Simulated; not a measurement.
Take MoS2 in the 2H-MoS2 type structure (space group P6_3/mmc, No. 194; a = 3.109 Å, c = 11.709 Å; layered, stacked along the Cartesian z axis) as the base.

The change: cell and atoms relaxed at a pressure of 7 GPa.

Levels (PAW): PBEsol-D3(BJ) (420 eV, no spin-orbit coupling); PBEsol+SOC (420 eV, noncollinear with spin-orbit coupling).

The geometry is relaxed with PBEsol-D3(BJ).

| Item | Value |
|---|---|
| PBEsol-D3(BJ) smallest direct gap | 1.58 eV |
| PBEsol-D3(BJ) lowest conduction level above the VBM at special points | K 0.69 eV; H 1.05 eV; M 1.58 eV; L 1.62 eV |
| PBEsol-D3(BJ) valence-band top at Γ | 0.00, -0.72, -2.01 eV |

Problem. Predict the smallest direct gap, lowest conduction level above the VBM at special points and valence-band top at Γ from PBEsol+SOC.

Solution. The smallest direct gap falls by 0.02 eV, from 1.58 eV to 1.56 eV; the lowest conduction level above the VBM at special points becomes K 0.68 eV; H 1.04 eV; M 1.57 eV; L 1.61 eV (PBEsol-D3(BJ): K 0.69 eV; H 1.05 eV; M 1.58 eV; L 1.62 eV); the valence-band top at Γ (three highest Kramers pairs, from the VBM) stays 0.00, -0.72, -2.01 eV.

Single points use the geometry relaxed with PBEsol-D3(BJ). Differences between runs with and without spin-orbit coupling are approximate. Load acts through the strain it causes; cell and atoms are relaxed under it. No phonon test of stability was made. No other phases were tried under pressure. The zero or small gap of MoS2 under pressure 7 GPa can change with the level of theory.
